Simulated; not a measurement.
Base system: BaTiO$_{3}$ (space group R3m, No. 160; a = 5.727 Å, c = 7.071 Å (hexagonal axes)).

Level of theory: plane-wave PAW DFT at the PBE level (unnamed code 420 eV), scalar-relativistic without spin-orbit coupling, earlier PAW set.

For the base:

Gap character: indirect, T → Γ–S₀ (14 % along)
Gap between the host's bands: 2.63 eV

It is then changed as follows: 1.34 electrons added to each cell, a density of 2.0×10^22 cm⁻³, with a uniform compensating background at fixed cell and a 300 K Fermi–Dirac width.

How does this affect the Fermi level from band edge, gap character, largest internal atomic displacement and gap between the host's bands?

The Fermi level relative to the doped band's edge (positive inside the band; to 0.05 eV) is +1.05 eV; the gap character becomes direct at Γ (base: indirect, T → Γ–S₀ (14 % along)); the largest internal atomic displacement amounts to 0.167 Å; the gap between the host's bands rises by 0.61 eV, from 2.63 eV to 3.24 eV.

Charged cell with a jellium background: band edges are those of the host's band count, energies are not comparable with the neutral cell, and many-body gap narrowing is missing. Whether these cells are dynamically stable was not tested. The final runs are not spin-polarised. This is not the structure that BaTiO3 has at room temperature and ambient pressure.
